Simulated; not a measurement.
Starting geometry of a relaxation of a model of amorphous Hf6Si18O48, as a machine-learned potential (CHGNet) left it. It is a model cell: composition and starting density were chosen by hand, and all elements were melted together.

```
CELL_PARAMETERS angstrom
     10.07648     0.00000     0.00000
      0.00000    10.07648     0.00000
      0.00000     0.00000    10.07648
ATOMIC_POSITIONS crystal
  Hf 0.07362 0.06943 0.45319
  Hf 0.72764 0.00483 0.70476
  Hf 0.95453 0.73549 0.82854
  Hf 0.28162 0.96815 0.67948
  Hf 0.98228 0.65694 0.16954
  Hf 0.50341 0.22436 0.47720
  Si 0.75084 0.96486 0.39359
  Si 0.67177 0.67867 0.30893
  Si 0.69620 0.18454 0.20404
  Si 0.46688 0.89761 0.88326
  Si 0.22326 0.77579 0.37952
  Si 0.33062 0.28133 0.96180
  Si 0.40474 0.63295 0.76664
  Si 0.97535 0.31625 0.25588
  Si 0.29917 0.49641 0.51376
  Si 0.22498 0.56699 0.99215
  Si 0.19230 0.12783 0.16021
  Si 0.68554 0.55367 0.83889
  Si 0.63609 0.26280 0.90972
  Si 0.08197 0.19807 0.78442
  Si 0.06532 0.95667 0.95148
  Si 0.41089 0.75475 0.16166
  Si 0.01086 0.45169 0.63358
  Si 0.72642 0.47234 0.54208
  O  0.56752 0.21556 0.29561
  O  0.12352 0.10559 0.65098
  O  0.29201 0.66026 0.10532
  O  0.39540 0.08410 0.57419
  O  0.79655 0.67302 0.20871
  O  0.40162 0.55678 0.62738
  O  0.64382 0.33467 0.55396
  O  0.70596 0.17388 0.79455
  O  0.45775 0.84443 0.03416
  O  0.37158 0.02213 0.84980
  O  0.00473 0.59214 0.70956
  O  0.67285 0.55687 0.41484
  O  0.40276 0.79854 0.75537
  O  0.27989 0.42115 0.02546
  O  0.00720 0.24317 0.39884
  O  0.81805 0.28880 0.22479
  O  0.70593 0.40854 0.90673
  O  0.19698 0.87914 0.50621
  O  0.79119 0.65474 0.90296
  O  0.32768 0.18488 0.09147
  O  0.88683 0.44764 0.52915
  O  0.65832 0.18412 0.04822
  O  0.16080 0.99445 0.07405
  O  0.90654 0.96986 0.43972
  O  0.20929 0.08343 0.31363
  O  0.47559 0.28836 0.89178
  O  0.87199 0.88076 0.72334
  O  0.34344 0.83590 0.28509
  O  0.68396 0.81788 0.39324
  O  0.13161 0.87721 0.82295
  O  0.66803 0.04474 0.51332
  O  0.26744 0.60106 0.84125
  O  0.00464 0.09755 0.88659
  O  0.15863 0.43941 0.56999
  O  0.00459 0.47401 0.24080
  O  0.06571 0.59798 0.99265
  O  0.53609 0.67262 0.22038
  O  0.22204 0.24692 0.84554
  O  0.70340 0.55772 0.67776
  O  0.26892 0.62618 0.42222
  O  0.52996 0.59937 0.86152
  O  0.74098 0.03326 0.24744
  O  0.37497 0.37068 0.44943
  O  0.96294 0.84357 0.00980
  O  0.99356 0.32234 0.73466
  O  0.07024 0.23522 0.14842
  O  0.08596 0.76204 0.29573
  O  0.61671 0.91240 0.83302
```

Computed with PBE, scalar-relativistic without spin-orbit coupling (plane waves to 420 eV, PAW). Sampling: the zone centre alone; Fermi-Dirac width 0.02 eV; no spin polarisation. The cell may change its volume, not its shape.

Cut-offs for bonds: Hf-Hf 3.34 Å, Hf-Si 2.89 Å, Hf-O 2.68 Å, Si-Si 2.60 Å, Si-O 1.92 Å, O-O 1.58 Å. Two cations that share two anions don't count as bonded, nor two that share one unless they lie closer than Hf-Hf 3.25 Å, Hf-Si 2.81 Å, Si-Si 2.38 Å.

Question: What does the relaxation do?

Answer: The energy falls by 7 meV/atom in 32 steps, and the largest force component goes from 0.41 to 0.016 eV/Å. Self-consistency was reached. The volume changes by +6.0 %, to 1084.5 Å³ (the energy change holds a step of up to some meV/atom where a fresh plane-wave basis is taken at the new cell). Stress components of up to 0.8 GPa stay. Mean coordination at one set of cut-offs (metal atoms count anions alone where O, N, F or Cl are present): Hf 5.17 to 4.83, Si 4.00 to 4.00, O 2.15 to 2.10.

Question: Which 12 atoms move most, and how (Å, apart from the cell's own change and a common shift)?

Answer: 
```csv
atom,dx,dy,dz
O57,-0.28,-0.13,-0.81
O68,-0.07,0.02,-0.84
Hf3,-0.78,-0.21,-0.19
O47,-0.53,0.21,-0.48
Hf5,0.22,-0.33,0.60
O60,0.19,0.07,0.64
O58,-0.26,0.57,-0.25
O54,0.38,0.41,-0.35
O27,0.49,-0.41,0.08
Si21,-0.08,0.02,-0.62
O49,-0.28,-0.33,-0.44
O51,-0.14,-0.33,-0.47
```
